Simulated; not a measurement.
```yaml
crystal:
  lattice:
    - [6.30796, 0.00000, 0.00000]
    - [-3.15398, 5.46286, 0.00000]
    - [0.00000, 0.00000, 30.00500]
  atoms:
    - { symbol: S, position: [0.33449, 0.16884, 0.31547] }
    - { symbol: S, position: [0.33333, 0.66667, 0.31499] }
    - { symbol: S, position: [0.83116, 0.16565, 0.31547] }
    - { symbol: S, position: [0.83435, 0.66551, 0.31547] }
    - { symbol: Mo, position: [0.16569, 0.33456, 0.36713] }
    - { symbol: Mo, position: [0.16887, 0.83431, 0.36713] }
    - { symbol: Mo, position: [0.66667, 0.33333, 0.36829] }
    - { symbol: Mo, position: [0.66544, 0.83113, 0.36713] }
    - { symbol: S, position: [0.32794, 0.16785, 0.42025] }
    - { symbol: S, position: [0.33333, 0.66667, 0.42238] }
    - { symbol: S, position: [0.83215, 0.16008, 0.42025] }
    - { symbol: S, position: [0.83992, 0.67206, 0.42025] }
    - { symbol: Co, position: [0.09808, 0.47899, 0.49246], spin: 1.7 }
    - { symbol: Co, position: [0.94244, 0.75676, 0.49140], spin: 1.7 }
    - { symbol: Co, position: [0.24324, 0.18567, 0.49140], spin: 1.7 }
    - { symbol: Co, position: [0.52101, 0.61909, 0.49246], spin: 1.7 }
    - { symbol: Co, position: [0.38091, 0.90192, 0.49246], spin: 1.7 }
    - { symbol: Co, position: [0.66667, 0.33333, 0.49477], spin: 1.7 }
    - { symbol: Co, position: [0.81433, 0.05756, 0.49140], spin: 1.7 }
    - { symbol: Co, position: [0.14174, 0.71456, 0.55832], spin: 1.7 }
    - { symbol: Co, position: [0.00000, 0.00000, 0.55818], spin: 1.7 }
    - { symbol: Co, position: [0.28544, 0.42718, 0.55832], spin: 1.7 }
    - { symbol: Co, position: [0.57282, 0.85826, 0.55832], spin: 1.7 }
    - { symbol: Co, position: [0.42748, 0.14139, 0.55927], spin: 1.7 }
    - { symbol: Co, position: [0.71391, 0.57252, 0.55927], spin: 1.7 }
    - { symbol: Co, position: [0.85861, 0.28609, 0.55927], spin: 1.7 }
    - { symbol: Co, position: [0.09524, 0.47619, 0.62797], spin: 1.7 }
    - { symbol: Co, position: [0.95238, 0.76190, 0.62826], spin: 1.7 }
    - { symbol: Co, position: [0.23810, 0.19048, 0.62826], spin: 1.7 }
    - { symbol: Co, position: [0.52381, 0.61905, 0.62797], spin: 1.7 }
    - { symbol: Co, position: [0.38095, 0.90476, 0.62797], spin: 1.7 }
    - { symbol: Co, position: [0.66667, 0.33333, 0.62829], spin: 1.7 }
    - { symbol: Co, position: [0.80952, 0.04762, 0.62826], spin: 1.7 }
    - { symbol: Co, position: [0.14286, 0.71429, 0.69477], spin: 1.7 }
    - { symbol: Co, position: [0.00000, 0.00000, 0.69483], spin: 1.7 }
    - { symbol: Co, position: [0.28571, 0.42857, 0.69477], spin: 1.7 }
    - { symbol: Co, position: [0.57143, 0.85714, 0.69477], spin: 1.7 }
    - { symbol: Co, position: [0.42857, 0.14286, 0.69484], spin: 1.7 }
    - { symbol: Co, position: [0.71429, 0.57143, 0.69484], spin: 1.7 }
    - { symbol: Co, position: [0.85714, 0.28571, 0.69484], spin: 1.7 }
```

Computed with PBE+D3(BJ) (plane waves to 420 eV, PAW). Spin–orbit coupling is left out. Its k-point mesh 6×6×1, Fermi–Dirac width 0.05 eV. A dipole correction is on.

Task: Name the layers and their stacking, and give its binding and band alignment.

Result: Co-slab (√7×√7) on MoS2 (2×2), twisted by 139.1° (MoS2 trigonal-prismatic (1H); the planes next to the gap being S below and Co above; layers strained to one cell; started ferromagnetic); the local minimum reached from a spacing of 2.9 Å, and another start can end elsewhere.
```
Item                                                                                                                                                                       Value
----------------------------------------------------------------------------------  --------------------------------------------------------------------------------------------
step of the vacuum level across the stack (top less bottom)                                                                                                             +0.33 eV
in-plane strain of Co-slab against the same thin slab relaxed alone                                                                                                       -2.5 %
interaction energy of the frozen layers                                                                                                                            -108.0 meV/Å²
interaction energy without the D3 term at this geometry                                                                                                             -31.5 meV/Å²
work functions of the lower and upper faces                                                                                                                     4.82 and 5.15 eV
estimate of the barrier from a rigid shift of the sheet's edges                     withheld, since binding this strong or this close can mix the sheet's bands with the metal's
work function of Co-slab alone, frozen as in the stack, on its MoS2 side                                                                                                 5.11 eV
electron barrier by the Schottky–Mott rule, from the layers frozen as in the stack                                                                                       1.02 eV
```
